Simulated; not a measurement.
The structure below was relaxed with r2SCAN, PAW, 500 eV (no SOC), at pressure −1 GPa.

```
NaNbO3
1.0
    3.95504     0.00000     0.00000
    0.00000     3.95504     0.00000
    0.00000     0.00000     3.95504
Na Nb O
1 1 3
Direct
  0.00000   0.00000   0.00000
  0.50000   0.50000   0.50000
  0.00000   0.50000   0.50000
  0.50000   0.50000   0.00000
  0.50000   0.00000   0.50000
```

Problem. Find the space group and the Wyckoff positions.

Solution. Space group Pm-3m (No. 221); a = 3.955 Å, b = 3.955 Å, c = 3.955 Å, α = 90.00°, β = 90.00°, γ = 90.00°

| atom | site | symmetry | x | y | z |
|---|---|---|---|---|---|
| Na | 1a | m-3m | 0.0000 | 0.0000 | 0.0000 |
| Nb | 1b | m-3m | 0.5000 | 0.5000 | 0.5000 |
| O | 3c | 4/mm.m | 0.0000 | 0.5000 | 0.5000 |

Problem. Describe the coordination.

Solution. The crystal has 5 atoms in its conventional cell. Conventional cell: a = 3.955 Å, b = 3.955 Å, c = 3.955 Å, α = 90.00°, β = 90.00°, γ = 90.00°. Na has 12 O at 2.797 Å (cuboctahedral). Nb is surrounded by 6 O at 1.978 Å (octahedral). O is coordinated by 2 Nb at 1.978 Å and 4 Na at 2.797 Å (octahedral). (Neighbours: up to the widest gap in distance over summed covalent radii, below 1.35, at either atom; cation-cation and far metal-metal contacts left out.)

Load acts through the strain it causes; cell and atoms are relaxed under it. No phonon test of stability was made. The cell was made from NaNbO$_{3}$ in the cubic perovskite structure (space group Pm-3m, No. 221; a model cell) by this change: pressure −1 GPa. Many cubic perovskites are stable only at high temperature; tilts and polar distortions were not tested.
